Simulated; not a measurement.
Start of a relaxation of (Zn,Cd)O alloy cell Cd3Zn5O8 (wurtzite start), prepared with a machine-learned potential:

```xyz
16
Lattice="6.8747 0.0000 0.0000 0.0000 5.9535 0.0000 0.0000 0.0000 5.5146" Properties=species:S:1:pos:R:3 pbc="T T T"
Cd     0.0424     1.9944    -0.0016
Cd     3.3949     1.9944    -0.0016
Zn     1.7187     4.9629    -0.0057
Cd     5.1560     4.9390    -0.0044
Zn     1.7187     0.9426     2.7484
Zn     5.1560     0.9981     2.7357
Zn     3.3961     3.9914     2.7479
Zn     0.0412     3.9914     2.7479
O      0.0132     1.9927     2.2518
O      3.4242     1.9927     2.2518
O      1.7187     4.9586     2.0340
O      5.1560     4.9478     2.2519
O      1.7187     0.8153     4.7240
O      5.1560     1.0142     4.6981
O      3.2976     4.0462     4.7341
O      0.1397     4.0462     4.7341
```

The numbers are results of PBE (plane waves to 420 eV, PAW), not measurements. No spin–orbit coupling. Its k-point mesh 3×4×4, Fermi–Dirac width 0.01 eV.

Held fixed: nothing of the cell; free forces relaxed under 0.03 eV/Å.

Problem. What does it relax into, and how much energy is released?

Solution. The energy falls by 0.026 eV, and the end has space group Pm, which the start had and the run cannot lower.

```xyz
16
Lattice="6.8207 0.0000 0.0000 0.0000 5.9037 -0.0017 0.0000 -0.0016 5.5322" Properties=species:S:1:pos:R:3 pbc="T T T"
Cd     0.0561     1.9803     0.0176
Cd     3.3542     1.9803     0.0176
Zn     1.7052     4.9148    -0.0126
Cd     5.1155     4.9001     0.0031
Zn     1.7052     0.9276     2.7549
Zn     5.1155     0.9934     2.7680
Zn     3.3698     3.9575     2.7547
Zn     0.0406     3.9575     2.7547
O      0.0153     1.9722     2.2454
O      3.3950     1.9722     2.2454
O      1.7052     4.9131     2.0161
O      5.1155     4.9113     2.2420
O      1.7052     0.8065     4.7313
O      5.1155     1.0181     4.7345
O      3.2791     4.0069     4.7417
O      0.1312     4.0069     4.7417
```
